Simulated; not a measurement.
The slab is Si(100) 2x1 dimer surface, one row of 4 dimers, 5 layers, bottom layer H-capped and fixed, every top atom capped by H; cell 7.7 x 15.3 Å; two neighbouring H replaced by NH2; about 5 Å thick over the host's atoms, 24 atoms held; the lower dihydride is canted and the layers over it are shifted sideways by a few tenths of an Å, alike in all states. All values below come from PBE-D3(BJ) (plane waves to 420 eV, PAW). k mesh 2 x 1 x 1. The slab states were run without spin polarisation. Results hold for this slab, coverage and mesh. Energies are static: no zero-point or thermal part. Each state was relaxed from one prepared geometry.

One NH3 a cell is brought to the surface left by an earlier step (SiH2Cl2 exchanges a ligand with a surface N-H group and HCl forms), after HCl has left. Relaxed result near the molecule:

```
atom    x (Å)   y (Å)   z (Å)
------  -----  ------  ------
H(30)   8.804   4.456   9.010
H(31)   4.596   4.383   9.002
Si(34)  4.091   8.323   7.635
H(60)   1.172  12.111   9.004
H(61)   4.638  12.143   8.974
N(62)   4.701   8.409   9.268
H(64)   4.286   9.187   9.827
N(65)   8.603   8.328   9.223
H(66)   9.032   7.737   9.934
H(67)   0.710   9.237   9.621
Si(a0)  5.524   7.252  10.213
Cl(a2)  4.164   6.137  11.372
H(a3)   6.389   7.903  11.233
H(a4)   6.244   6.280   9.354
N(b0)   3.389  10.497  10.962
H(b1)   2.871  10.038  11.714
H(b2)   4.016  11.172  11.404
H(b3)   2.714  11.047  10.424
```

**Question.** What is the adsorption energy against the free NH3 and the slab before, and how much of it is dispersion?

**Answer.** -0.40 eV (negative: bound); the D3 term gives -0.15 eV of it. Its closest contacts to the rest of the cell: N(b0)...H(64) 1.95 Å, H(b3)...H(60) 2.35 Å, H(b1)...H(64) 2.51 Å.
